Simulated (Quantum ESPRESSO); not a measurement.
A self-consistent single point of AgAu (R-3m, 2 atoms in the cell) with Quantum ESPRESSO

Method of the run: PBEsol, GBRV 1.5 ultrasoft (PBESOL) pseudopotentials (plane waves; Quantum ESPRESSO).

The input file:

```fortran
&control
 calculation = 'scf'
 prefix = 'AgAu'
 outdir = './work'
 pseudo_dir = './'
 verbosity = 'high'
 tprnfor = .true.
 tstress = .true.
/
&system
 ibrav = 5
 celldm(1) = 9.4885542412
 celldm(4) = 0.831461776568
 nat = 2
 ntyp = 2
 ecutwfc = 40
 ecutrho = 320
 occupations = 'smearing'
 smearing = 'cold'
 degauss = 0.0036749
/
&electrons
 conv_thr = 1.0d-10
 mixing_beta = 0.7
/
ATOMIC_SPECIES
Ag   107.8682  ag_pbesol_v1.4.uspp.F.UPF
Au   196.9666  au_pbesol_v1.uspp.F.UPF
ATOMIC_POSITIONS crystal
Ag    0.0000000000    0.0000000000    0.0000000000
Au    0.5000000000    0.5000000000    0.5000000000
K_POINTS automatic
14 14 14  0 0 0
```

Output (repeated stretches shortened):

```
     G-vector sticks info
     --------------------
     sticks:   dense  smooth     PW     G-vecs:    dense   smooth      PW
     Sum        1261     635    227                22701     8009    1731

     bravais-lattice index     =            5
     lattice parameter (alat)  =       9.4886  a.u.
     unit-cell volume          =     234.9513 (a.u.)^3
     number of atoms/cell      =            2
     number of atomic types    =            2
     number of electrons       =        30.00
     number of Kohn-Sham states=           19
     kinetic-energy cutoff     =      40.0000  Ry
     charge density cutoff     =     320.0000  Ry
     scf convergence threshold =      1.0E-10
     mixing beta               =       0.7000
     number of iterations used =            8  plain     mixing
     Exchange-correlation= SLA  PW   PSX  PSC
                           (   1   4  10   8   0   0   0)

     crystal axes: (cart. coord. in units of alat)
               a(1) = (   0.290291  -0.167600   0.942147 )
               a(2) = (   0.000000   0.335200   0.942147 )
               a(3) = (  -0.290291  -0.167600   0.942147 )

     reciprocal axes: (cart. coord. in units 2 pi/alat)
               b(1) = (  1.722407 -0.994432  0.353802 )
               b(2) = (  0.000000  1.988864  0.353802 )
               b(3) = ( -1.722407 -0.994432  0.353802 )

     ./ag_pbesol_v1.4.uspp.F.UPF
     Pseudo is Ultrasoft + core correction, Zval = 19.0
     Using radial grid of  887 points,  6 beta functions with:
     Q(r) pseudized with  6 coefficients,  rinner =    1.300   1.300   1.300
                                                       1.300   1.300

     ./au_pbesol_v1.uspp.F.UPF
     Pseudo is Ultrasoft + core correction, Zval = 11.0
     Using radial grid of  985 points,  7 beta functions with:
     Q(r) pseudized with  6 coefficients,  rinner =    1.900   1.900   1.900
                                                       1.900   1.900   1.900
                                                       1.900

     atomic species   valence    mass     pseudopotential
     Ag               19.00   107.86820     Ag( 1.00)
     Au               11.00   196.96660     Au( 1.00)

     12 Sym. Ops., with inversion, found

     point group D_3d (-3m)
     there are  6 classes
   Cartesian axes

     site n.     atom                  positions (alat units)
         1        Ag     tau(   1) = (   0.0000000   0.0000000   0.0000000  )
         2        Au     tau(   2) = (   0.0000000  -0.0000000   1.4132207  )

   Crystallographic axes

     site n.     atom                  positions (cryst. coord.)
         1        Ag     tau(   1) = (  0.0000000  0.0000000  0.0000000  )
         2        Au     tau(   2) = (  0.5000000  0.5000000  0.5000000  )

     number of k points=   288  Marzari-Vanderbilt smearing, width (Ry)=  0.0037
                       cart. coord. in units 2pi/alat
        k(    1) = (   0.0000000   0.0000000   0.0000000), wk =   0.0007289
        k(    2) = (  -0.1230291  -0.0710309   0.0252716), wk =   0.0043732
        k(    3) = (  -0.2460582  -0.1420617   0.0505431), wk =   0.0043732
   [... 285 lines left out ...]

     Dense  grid:    22701 G-vectors     FFT dimensions: (  54,  54,  54)

     Smooth grid:     8009 G-vectors     FFT dimensions: (  40,  40,  40)

     Initial potential from superposition of free atoms

     starting charge      29.4998, renormalised to      30.0000

     Self-consistent Calculation

     iteration #  1     ecut=    40.00 Ry     beta= 0.70
     Davidson diagonalization with overlap

---- Real-time Memory Report at c_bands before calling an iterative solver
           189 MiB given to the printing process from OS
           119 MiB allocation reported by mallinfo(arena+hblkhd)
------------------
     ethr =  1.00E-02,  avg # of iterations =  3.3

     total energy              =    -409.90567891 Ry
     estimated scf accuracy    <       0.83407976 Ry

     iteration #  2     ecut=    40.00 Ry     beta= 0.70
     Davidson diagonalization with overlap

---- Real-time Memory Report at c_bands before calling an iterative solver
           277 MiB given to the printing process from OS
           133 MiB allocation reported by mallinfo(arena+hblkhd)
------------------
     ethr =  2.78E-03,  avg # of iterations =  2.0

     total energy              =    -410.16051628 Ry
     estimated scf accuracy    <       0.75721196 Ry

     iteration #  3     ecut=    40.00 Ry     beta= 0.70
     Davidson diagonalization with overlap

---- Real-time Memory Report at c_bands before calling an iterative solver
           277 MiB given to the printing process from OS
           133 MiB allocation reported by mallinfo(arena+hblkhd)
------------------
     ethr =  2.52E-03,  avg # of iterations =  2.0

     total energy              =    -410.29642157 Ry
     estimated scf accuracy    <       0.02726324 Ry

   [... 5 blocks of this kind left out ...]

     iteration #  9     ecut=    40.00 Ry     beta= 0.70
     Davidson diagonalization with overlap

---- Real-time Memory Report at c_bands before calling an iterative solver
           279 MiB given to the printing process from OS
           134 MiB allocation reported by mallinfo(arena+hblkhd)
------------------
     ethr =  3.04E-11,  avg # of iterations =  2.1

     total energy              =    -410.30471374 Ry
     estimated scf accuracy    <          3.1E-10 Ry

     iteration # 10     ecut=    40.00 Ry     beta= 0.70
     Davidson diagonalization with overlap

---- Real-time Memory Report at c_bands before calling an iterative solver
           279 MiB given to the printing process from OS
           135 MiB allocation reported by mallinfo(arena+hblkhd)
------------------
     ethr =  1.03E-12,  avg # of iterations =  2.3

     End of self-consistent calculation

          k = 0.0000 0.0000 0.0000 (  1031 PWs)   bands (ev):

   -75.9856 -39.4778 -39.4330 -39.4330   6.9825   9.2727  11.1181  11.1181
    11.2237  11.2237  11.2307  12.4027  12.4027  13.4845  13.4845  15.2028
    19.1767  30.3209  31.3054

     occupation numbers
     1.0000   1.0000   1.0000   1.0000   1.0000   1.0000   1.0000   1.0000
     1.0000   1.0000   1.0000   1.0000   1.0000   1.0000   1.0000   1.0000
     0.0000   0.0000   0.0000

          k =-0.1230-0.0710 0.0253 (  1026 PWs)   bands (ev):

   -75.9851 -39.4770 -39.4386 -39.4343   7.1377   9.3768  11.0675  11.1584
    11.1817  11.2800  11.2916  12.3412  12.4274  13.0527  13.4491  15.7516
    19.2327  30.3481  31.3577

     occupation numbers
     1.0000   1.0000   1.0000   1.0000   1.0000   1.0000   1.0000   1.0000
     1.0000   1.0000   1.0000   1.0000   1.0000   1.0000   1.0000   1.0257
     0.0000   0.0000   0.0000

   [... 286 blocks of this kind left out ...]

     the Fermi energy is    15.8014 ev

!    total energy              =    -410.30471374 Ry
     estimated scf accuracy    <          5.4E-12 Ry
     smearing contrib. (-TS)   =      -0.00001139 Ry
     internal energy E=F+TS    =    -410.30470234 Ry

     The total energy is F=E-TS. E is the sum of the following terms:
     one-electron contribution =    -139.15921588 Ry
     hartree contribution      =      92.16077304 Ry
     xc contribution           =     -90.64450443 Ry
     ewald contribution        =    -272.66175507 Ry

     convergence has been achieved in  10 iterations

     Forces acting on atoms (cartesian axes, Ry/au):

     atom    1 type  1   force =     0.00000000    0.00000000   -0.00000000
     atom    2 type  2   force =     0.00000000   -0.00000000    0.00000000

     Total force =     0.000000     Total SCF correction =     0.000000

          total   stress  (Ry/bohr**3)                   (kbar)     P=      -56.76
  -0.00038162   0.00000000   0.00000000          -56.14        0.00        0.00
   0.00000000  -0.00038162  -0.00000000            0.00      -56.14       -0.00
   0.00000000  -0.00000000  -0.00039423            0.00       -0.00      -57.99

   JOB DONE.
```

The run converged in 10 iterations.

The starting cell comes from a database of computed structures (which also holds hypothetical and non-ambient phases and stackings), without a prior relaxation at this level. With a pressure of about -6 GPa the cell is away from its equilibrium volume at this level.

Cost on one core of a shared machine: roughly 2 min.
